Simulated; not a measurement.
Take AlN in the wurtzite structure (space group P6_3mc, No. 186; a = 3.1138 Å, c = 4.9836 Å) as the base.

Modification: B takes the place of Al on all its sites, then cell and atoms are relaxed.

Levels (PAW): PBEsol (420 eV, without spin-orbit coupling); r2SCAN (500 eV, spin-orbit coupling left out); HSE06 (420 eV, no spin-orbit coupling).

One geometry, relaxed with PBEsol, under each level:

| level | band gap | lowest conduction level above the VBM at special points | electron mass | pressure |
|---|---|---|---|---|
| PBEsol | 4.96 eV | K 4.96 eV; L 6.47 eV; M 6.59 eV; Γ 8.34 eV | 0.30 mₑ along c, 0.50 mₑ across (at K) | -0.01 GPa |
| r2SCAN | 5.74 eV | K 5.74 eV; L 7.23 eV; M 7.33 eV; Γ 9.13 eV | 0.30 mₑ along c, 0.50 mₑ across (at K) | 1.33 GPa |
| HSE06 | 6.52 eV | K 6.52 eV; L 8.08 eV; M 8.18 eV; Γ 10.12 eV | – | – |

Single points use the geometry relaxed with PBEsol. Their cutoffs differ, which shifts pressures a little. The hybrid gap comes from the SCF mesh plus the semilocal run's edge points and a few special points and is an upper bound. Masses are band curvatures over ±0.01 Å⁻¹ around the edge. No phonon test of stability was made.
